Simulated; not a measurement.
Start of a relaxation of (MgSe)2/(CdS)2 rock salt (001) superlattice on MgSe (CdS held in this type, which need not be the stable form):

```xyz
8
Lattice="3.8945 0.0000 0.0000 0.0000 3.8945 0.0000 0.0000 0.0000 11.0148" Properties=species:S:1:pos:R:3 pbc="T T T"
Mg     0.0000     0.0000     0.0000
Se     1.9473     1.9473     0.0000
Mg     1.9473     1.9473     2.7537
Se     0.0000     0.0000     2.7537
Cd     0.0000     0.0000     5.5074
S      1.9473     1.9473     5.5074
Cd     1.9473     1.9473     8.2611
S      0.0000     0.0000     8.2611
```

Calculation: PBE (plane waves to 420 eV, PAW). Spin–orbit coupling is left out. Its k-point mesh 8×8×3, Fermi–Dirac width 0.01 eV.

Held fixed: cell quantities a, b, angles; free forces relaxed under 0.02 eV/Å.

Question: What does it relax into, and how much energy is released?

Answer: The energy falls by 0.050 eV, and the end has space group P4/nmm, which the start had and the run cannot lower.

```xyz
8
Lattice="3.8945 0.0000 0.0000 0.0000 3.8945 0.0000 0.0000 0.0000 10.9965" Properties=species:S:1:pos:R:3 pbc="T T T"
Mg     0.0000     0.0000    -0.0839
Se     1.9473     1.9473     0.0281
Mg     1.9473     1.9473     2.8331
Se     0.0000     0.0000     2.7210
Cd     0.0000     0.0000     5.5312
S      1.9473     1.9473     5.4773
Cd     1.9473     1.9473     8.2144
S      0.0000     0.0000     8.2683
```
